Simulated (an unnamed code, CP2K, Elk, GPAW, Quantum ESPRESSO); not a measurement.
## One structure in several programs: BaCd2 (Imma, 6 atoms in the cell)

Self-consistent single point, at a second geometry (lattice scaled by 0.98). First geometry:

```yaml
crystal:
  lattice:
    - [-2.60045, 4.11620, 4.25148]
    - [2.60045, -4.11620, 4.25148]
    - [2.60045, 4.11620, -4.25148]
  atoms:
    - { symbol: Ba, position: [0.70133, 0.45133, 0.25000] }
    - { symbol: Ba, position: [0.29867, 0.54867, 0.75000] }
    - { symbol: Cd, position: [0.72653, 0.16407, 0.56246] }
    - { symbol: Cd, position: [0.27347, 0.83593, 0.43754] }
    - { symbol: Cd, position: [0.10161, 0.16407, 0.93754] }
    - { symbol: Cd, position: [0.89839, 0.83593, 0.06246] }
```

Shared settings, as the unnamed code writes them: kpoints.mp_grid.grid = 4 4 4; scf.occupations.method = fermi_dirac; scf.occupations.width = 0.0073 Ry. Potentials and cutoffs stand in the table.

```json
[
 {"code": "unnamed code", "model": "PBEsol, PAW files made with PBE", "ΔF from the first geometry (meV/atom)": "11.2", "pressure (GPa)": "2.23", "largest force (eV/Å)": "0.106", "cutoff": "30.9 Ry"},
 {"code": "GPAW", "model": "PBEsol, GPAW PAW datasets PBEsol (made by gpaw-setup)", "ΔF from the first geometry (meV/atom)": "11.3", "pressure (GPa)": "2.27", "largest force (eV/Å)": "0.117", "cutoff": "600 eV"},
 {"code": "Elk", "model": "PBEsol, all-electron FP-LAPW, Elk's shipped species files, APW+lo basis with extra local orbitals", "ΔF from the first geometry (meV/atom)": "12.3", "pressure (GPa)": "–", "largest force (eV/Å)": "–", "cutoff": "rgkmax 8"},
 {"code": "Quantum ESPRESSO", "model": "PBEsol, GBRV 1.5 ultrasoft (PBESOL) pseudopotentials", "ΔF from the first geometry (meV/atom)": "13.1", "pressure (GPa)": "2.17", "largest force (eV/Å)": "0.117", "cutoff": "40 Ry"},
 {"code": "CP2K", "model": "PBEsol, GPW, DZVP-MOLOPT-SR-GTH basis, GTH-PBE potentials (GTH_POTENTIALS)", "ΔF from the first geometry (meV/atom)": "22.1", "pressure (GPa)": "3.39", "largest force (eV/Å)": "0.156", "cutoff": "grid 500 Ry"}
]
```

Size of the force on each atom (eV/Å): Sizes of forces hide their directions.

```json
[
 {"code": "unnamed code", "Ba1": "0.106", "Ba2": "0.106", "Cd3": "0.026", "Cd4": "0.026", "Cd5": "0.026", "Cd6": "0.026"},
 {"code": "GPAW", "Ba1": "0.117", "Ba2": "0.117", "Cd3": "0.026", "Cd4": "0.026", "Cd5": "0.026", "Cd6": "0.026"},
 {"code": "Quantum ESPRESSO", "Ba1": "0.117", "Ba2": "0.117", "Cd3": "0.029", "Cd4": "0.029", "Cd5": "0.029", "Cd6": "0.029"},
 {"code": "CP2K", "Ba1": "0.156", "Ba2": "0.156", "Cd3": "0.046", "Cd4": "0.046", "Cd5": "0.046", "Cd6": "0.046"}
]
```

A dash marks a value that a program does not give, or that is left out as unsure.

The spread over the programs that give each value: ΔF from the first geometry within 10.9 meV/atom; pressure within 1.22 GPa; largest force within 0.050 eV/Å.

CP2K uses small atom-centred bases, whose incompleteness enters pressures, forces and empty levels differently from a plane-wave cutoff. Elk treats all electrons, but the usual bases taken here (sphere radii, linearisation, local orbitals, empty states) were not tested for convergence, so the values are no reference for the others. The unnamed code's pressure is given at a fixed set of plane waves, as the other plane-wave codes print theirs. In the pressure, CP2K (by 1.15) lies more than 1 GPa from the median of the plane-wave programs.

The starting cell comes from a database of computed structures (which also holds hypothetical and non-ambient phases and stackings), without a prior relaxation at this level. Its lattice was rescaled by a random factor within 2.5 % of one. For this run, on top of that: lattice scaled by 0.98.

Keys are those of the unnamed code.
